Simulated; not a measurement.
Start from BeTe in the rock salt structure (space group Fm-3m, No. 225; a = 5.370 Å; a hypothetical phase, not in the database extracts checked). Axes: x, y, z lie along the cube axes.

Computed with r2SCAN, PAW, 500 eV (no spin-orbit coupling).

Strains are applied to the cell and any free atomic positions relax; under biaxial strain the out-of-plane vector relaxes too; under stress the whole cell relaxes.

One change was made to it. Results:

| quantity | base | after |
|---|---|---|
| energy relative to the base (free energy F) | 0 meV/atom | +5.7 meV/atom |
| shortest interatomic distance | 2.685 Å | 2.637 Å |

Question: Which change produced these results?
A. uniaxial stress, 3 GPa compression along z
B. strain tensor (xx, yy, zz, yz, xz, xy) = (+0.66, −1.80, −1.63, +0.66, −0.10, −0.29) %
C. biaxial strain +0.96 %, plane normal [001], relaxed out of plane
D. isotropic strain +2.55 %

Answer: B, strain tensor (xx, yy, zz, yz, xz, xy) = (+0.66, −1.80, −1.63, +0.66, −0.10, −0.29) %. For comparison, the shortest interatomic distance in the other runs: biaxial strain +0.96 %, plane normal [001], relaxed out of plane gives 2.665 Å; uniaxial stress, 3 GPa compression along z gives 2.604 Å; isotropic strain +2.55 % gives 2.754 Å.

Without a gap, meshes like the base's 15×15×15 leave anisotropic stresses uncertain by several tenths of a GPa, and small strain energies with them. Beyond what the load breaks, stability against distortions was not tested. The final runs are not spin-polarised.
